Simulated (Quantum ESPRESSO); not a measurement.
Quantum ESPRESSO run on a sheet of CdI2 (3 atoms in the cell): self-consistent single point.

Level of theory: LDA (PZ), GBRV 1.5 ultrasoft (LDA) pseudopotentials (plane waves; Quantum ESPRESSO).

```
CdI2
1.0
    4.24000     0.00000     0.00000
   -2.12000     3.67195     0.00000
    0.00000     0.00000    17.44736
Cd I
1 2
Cartesian
  0.10938   0.06132   8.80263
 -0.09444   2.38645  10.37216
  2.10507   1.22418   6.99625
```

Reference input (self-consistent single point, DFT, PBE, plane waves, GBRV 1.5 ultrasoft (PBE) pseudopotentials): ecutwfc = 40 Ry; ecutrho = 200 Ry; occupations = smearing; smearing = fd; degauss = 0.0073499 Ry; potentials = {Cd: cd_pbe_v1.uspp.F.UPF, I: i_pbe_v1.uspp.F.UPF}; K_POINTS = automatic 6 6 1 0 0 0; conv_thr = 1e-10 Ry; mixing_beta = 0.2. This run's input differs from it in these lines:

```diff
@@ -23,4 +23,4 @@
 ATOMIC_SPECIES
-Cd   112.4140  cd_pbe_v1.uspp.F.UPF
-I    126.9045  i_pbe_v1.uspp.F.UPF
+Cd   112.4140  cd_lda_v1.uspp.F.UPF
+I    126.9045  i_lda_v1.uspp.F.UPF
 ATOMIC_POSITIONS crystal
```

Log, with long lists cut:

```
     Self-consistent Calculation

     iteration #  1     ecut=    40.00 Ry     beta= 0.20

     Threshold (ethr) on eigenvalues was too large:
     Diagonalizing with lowered threshold

     negative rho (up, down):  2.040E-02 0.000E+00

     total energy              =    -244.00957045 Ry
     estimated scf accuracy    <       0.03097673 Ry

     iteration #  2     ecut=    40.00 Ry     beta= 0.20

     negative rho (up, down):  2.032E-02 0.000E+00

     total energy              =    -244.00585959 Ry
     estimated scf accuracy    <       0.01207254 Ry

     iteration #  3     ecut=    40.00 Ry     beta= 0.20

     negative rho (up, down):  2.035E-02 0.000E+00

     total energy              =    -244.00733862 Ry
     estimated scf accuracy    <       0.00174249 Ry

   [... 8 blocks of this kind left out ...]

     iteration # 12     ecut=    40.00 Ry     beta= 0.20

     negative rho (up, down):  2.046E-02 0.000E+00

     total energy              =    -244.00732412 Ry
     estimated scf accuracy    <          1.2E-09 Ry

     iteration # 13     ecut=    40.00 Ry     beta= 0.20

     negative rho (up, down):  2.046E-02 0.000E+00
     End of self-consistent calculation

     the Fermi energy is    -1.1600 ev

!    total energy              =    -244.00732413 Ry
     estimated scf accuracy    <          6.7E-11 Ry
     smearing contrib. (-TS)   =      -0.00000075 Ry
     internal energy E=F+TS    =    -244.00732338 Ry

     convergence has been achieved in  13 iterations

     negative rho (up, down):  2.046E-02 0.000E+00

     Forces acting on atoms (cartesian axes, Ry/au):

     atom    1 type  1   force =    -0.01130669   -0.00708092   -0.03028540
     atom    2 type  2   force =     0.00855101    0.00554000    0.01330043
     atom    3 type  2   force =     0.00275567    0.00154092    0.01698496

     Total force =     0.040919     Total SCF correction =     0.000046

     negative rho (up, down):  2.046E-02 0.000E+00
          total   stress  (Ry/bohr**3)                   (kbar)     P=       -3.36
  -0.00003210  -0.00000809   0.00000870           -4.72       -1.19        1.28
  -0.00000809  -0.00002317   0.00000609           -1.19       -3.41        0.90
   0.00000870   0.00000609  -0.00001318            1.28        0.90       -1.94

   JOB DONE.
```

The run converged in 13 iterations. Against the reference run the largest force goes from 0.963 to 0.851 eV/Å and the gap on the mesh goes from 2.301 to 2.128 eV. The full log also holds: “c_bands:  1 eigenvalues not converged”.

The starting cell was generated: these elements placed on a structure prototype, without a prior relaxation; it need not be a known phase or ordering of this composition. Its atoms were displaced at random. Spin-orbit coupling is off.

Cost on one core of a shared machine: roughly 2 min.
